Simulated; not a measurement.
## Element substitutions in Be

The parent structure is Be in the hcp (Mg type) structure (space group P6_3/mmc, No. 194; a = 2.257 Å, c = 3.553 Å).

Each row replaces one element on all its sites; cell and atoms are relaxed.

Computed with PBEsol (plane waves to 420 eV, PAW, spin-orbit coupling left out).

```json
[
 {"change": "base", "shortest interatomic distance": "2.203 Å", "c/a ratio": "1.574"},
 {"change": "Be → Cu", "shortest interatomic distance": "2.512 Å", "c/a ratio": "…"},
 {"change": "Be → Ba", "shortest interatomic distance": "…", "c/a ratio": "…"},
 {"change": "Be → Mg", "shortest interatomic distance": "…", "c/a ratio": "1.639"}
]
```

Problem. Complete the table.

Solution. 
- Be → Cu, c/a ratio: 1.650
- Be → Ba, shortest interatomic distance: 4.341 Å
- Be → Ba, c/a ratio: 1.635
- Be → Mg, shortest interatomic distance: 3.167 Å

Whether these cells are dynamically stable was not tested. Ba is bcc at ambient conditions; its hcp form is known under high pressure, but is relaxed here at zero pressure. For Cu in this form, whether it has been made was not checked. The final runs are not spin-polarised. This is not the structure that Cu has at room temperature and ambient pressure.

The program is a code for electronic structure.
